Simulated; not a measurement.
The reference is ZnO in the wurtzite structure (space group P6_3mc, No. 186; a = 3.2799 Å, c = 5.2941 Å).

Computed with PBE, scalar-relativistic without spin-orbit coupling, earlier PAW set.

Carriers are added at fixed cell with a uniform background; the Fermi–Dirac width is that of 300 K.

One change was made to it. Results:

The gap between the host's bands rises by 0.04 eV (0.74 eV → 0.78 eV); the Fermi level relative to the doped band's edge (positive inside the band; to 0.05 eV) amounts to +0.10 eV; the gap character stays direct at Γ.

**Question.** What was done to the base?
(A) holes 1.0×10^21 cm⁻³
(B) holes 5.0×10^21 cm⁻³
(C) electrons 1.0×10^22 cm⁻³
(D) electrons 7.0×10^21 cm⁻³

**Answer.** A, holes 1.0×10^21 cm⁻³. For comparison, the gap between the host's bands in the other runs: holes 5.0×10^21 cm⁻³ gives 0.95 eV; electrons 1.0×10^22 cm⁻³ gives 0.49 eV; electrons 7.0×10^21 cm⁻³ gives 0.56 eV.

Charged cell with a jellium background: band edges are those of the host's band count, energies are not comparable with the neutral cell, and many-body gap narrowing is missing. No phonon test of stability was made.
